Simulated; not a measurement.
# Migration barriers: interstitial H in Li2S (Fm-3m), charge state +1

Defect: interstitial H in Li2S (Fm-3m), charge state +1. Computed with PBE, PAW (plane waves to 420 eV).

Cell of 96 host sites held at the relaxed PBE lattice; the Γ point alone; Fermi-Dirac width 0.01 eV, spin-restricted; finite-size errors left in. Static, classical nuclei. The charge state is imposed; whether it is stable for some Fermi level was not computed. Sites that were not tried may lie lower.

Barriers: single points on a 2×2×2 k-point mesh shifted by half a step at the bands' geometries.

```csv
Route,Start site over the lowest site run (eV),Hop (Å),Forward barrier (eV),Backward barrier (eV),Neighbours at the start,Neighbours at the saddle,Saddle order,"Forward, on the band's own sampling (eV)"
one H atom jumps by itself,0.00,1.88,0.05,0.05,S at 1.37 Å,2 Li at 2.01; S at 1.37 Å,"not checked, on a symmetry element",0.05
```

The hop turns the S–H bond about the same S atom. It doesn't carry H through the crystal: that also takes jumps from one S atom to another, whose barrier was not computed. Paths come from climbing-image nudged elastic band runs.  A band can be held on a symmetry element, so unchecked saddle points there may be too high.

The whole set of runs took about 0.9 core-hours (a rough figure).
